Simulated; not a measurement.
A 30-atom cell of (Al,Ga)2O3 started in the corundum structure, site fractions Al 0.667, Ga 0.333, short-range order +0.06 in the first shell of the mixed sites (0 is random, a negative value favours unlike neighbours), space group P3 at the end, an ordered arrangement that its symmetry holds. The mixed sublattice has 12 sites.

The mixing enthalpy is taken against the end members in the corundum type (which need not be the stable form of Ga2O3), relaxed in the same cell and mesh.

Methods: PBE (plane waves to 420 eV, PAW); HSE06 (plane waves to 420 eV, PAW). Geometries and values that name no level are of the first. Scalar-relativistic, without spin–orbit coupling; PBE gaps are too small against experiment. Its k-point mesh 5×5×2, Fermi–Dirac width 0.01 eV. HSE06 ran on meshes of its own (4×4×1); its edges and gaps are taken over the mesh and over extra points off it, mostly where PBE has its edges.

```json
[
 {"cell": "Al2O3", "energy at zero smearing (eV)": "-16708.827"},
 {"cell": "Ga2O3", "energy at zero smearing (eV)": "-55619.441"},
 {"cell": "Al4Ga2O9", "energy at zero smearing (eV)": "-29678.660"}
]
```

Question: Work out the mixing enthalpy per mixed site and the interaction parameter Ω of a regular solution.

Answer: With x = 4/12 of the second end member, ΔH = [-29678.660 − 8/12 × (-16708.827) − 4/12 × (-55619.441)] / 12 = 31 meV against the separate end members. Ω = ΔH / x(1 − x) = 139 meV.
